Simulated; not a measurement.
# InP: response to strain

Take InP in the zinc blende structure (space group F-43m, No. 216; a = 5.960 Å) as the base. Axes: x, y, z lie along the cube axes.

Strains are applied to the cell and any free atomic positions relax; under biaxial strain the out-of-plane vector relaxes too.

Level of theory: PBE/PAW, scalar-relativistic without spin-orbit coupling.

Notes on the quantities. energy relative to the base: free energy F.

| case | energy relative to the base | volume per atom | band gap |
|---|---|---|---|
| base | 0 meV/atom | 26.46 Å³ | 0.44 eV |
| biaxial strain −2.50 %, plane normal [111], relaxed out of plane | +14 meV/atom | 25.52 Å³ | 0.51 eV |
| biaxial strain −2.08 %, plane normal [111], relaxed out of plane | … | 25.67 Å³ | 0.51 eV |
| biaxial strain −1.67 %, plane normal [111], relaxed out of plane | +6.1 meV/atom | 25.82 Å³ | 0.50 eV |
| biaxial strain −1.25 %, plane normal [111], relaxed out of plane | +3.4 meV/atom | 25.98 Å³ | 0.49 eV |
| biaxial strain −0.83 %, plane normal [111], relaxed out of plane | +1.5 meV/atom | 26.14 Å³ | 0.48 eV |
| biaxial strain −0.42 %, plane normal [111], relaxed out of plane | +0.4 meV/atom | … | 0.46 eV |
| biaxial strain +0.42 %, plane normal [111], relaxed out of plane | +0.4 meV/atom | … | 0.38 eV |
| biaxial strain +0.83 %, plane normal [111], relaxed out of plane | +1.4 meV/atom | … | 0.33 eV |
| biaxial strain +2.50 %, plane normal [111], relaxed out of plane | +13 meV/atom | 27.42 Å³ | 0.16 eV |

Task: Complete the table.

Result: 
- biaxial strain −2.08 %, plane normal [111], relaxed out of plane, energy relative to the base: +9.6 meV/atom
- biaxial strain −0.42 %, plane normal [111], relaxed out of plane, volume per atom: 26.30 Å³
- biaxial strain +0.42 %, plane normal [111], relaxed out of plane, volume per atom: 26.62 Å³
- biaxial strain +0.83 %, plane normal [111], relaxed out of plane, volume per atom: 26.78 Å³

Stability against distortions was not tested. The zero or small gap of InP under biaxial strain +2.50 %, plane normal [111], relaxed out of plane can change with the level of theory.
